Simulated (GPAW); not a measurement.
Band structure of a (101) slab of YGa2 (cut from a parent of space group no. 191; 6 atoms in the cell).

```
Ga2Y
1.0
    4.17397     0.00000     0.00000
   -2.08698     5.50167     0.00000
    0.00000     0.00000    17.63340
Y Ga
2 4
Direct
  0.24454   0.11409   0.42273
  0.52870   0.68240   0.57727
  0.53052   0.68604   0.39697
  0.95857   0.54214   0.44848
  0.81467   0.25435   0.55151
  0.24273   0.11045   0.60303
```

Method: PBE, GPAW PAW datasets PBE (gpaw-data 1.0.1) (plane waves; GPAW).

Settings: mode = pw; ecut = 600 eV; xc = PBE; kpts = 4 4 1; mesh shift (steps) = 0 0 0; occupations.name = methfessel-paxton; occupations.width = 0.1 eV; occupations.order = 0; nbands = -12; convergence.density = 1e-05 e/electron; symmetry.symmorphic = false; symmetry.tolerance = 0.0005; maxiter = 120; bandpath_npoints = 40.

The starting cell comes from a database of computed structures (which also holds hypothetical and non-ambient phases and stackings), without a prior relaxation at this level. The slab is cut from that crystal, and its faces are unrelaxed.

Levels in eV from the Fermi level, bands 14 to 21:
```json
[
 {"point": "Γ", "14": "-1.36", "15": "-0.71", "16": "-0.52", "17": "-0.28", "18": "-0.05", "19": "0.74", "20": "1.52", "21": "2.06"},
 {"point": "X", "14": "-1.68", "15": "-1.16", "16": "-0.40", "17": "-0.22", "18": "0.20", "19": "0.21", "20": "1.38", "21": "2.09"},
 {"point": "A1", "14": "-1.68", "15": "-1.16", "16": "-0.40", "17": "-0.22", "18": "0.20", "19": "0.21", "20": "1.38", "21": "2.09"},
 {"point": "Y", "14": "-1.16", "15": "-0.88", "16": "-0.20", "17": "0.25", "18": "0.72", "19": "0.86", "20": "1.54", "21": "1.60"}
]
```

Bands cross the Fermi level along this path, so the cell is metallic at this level.
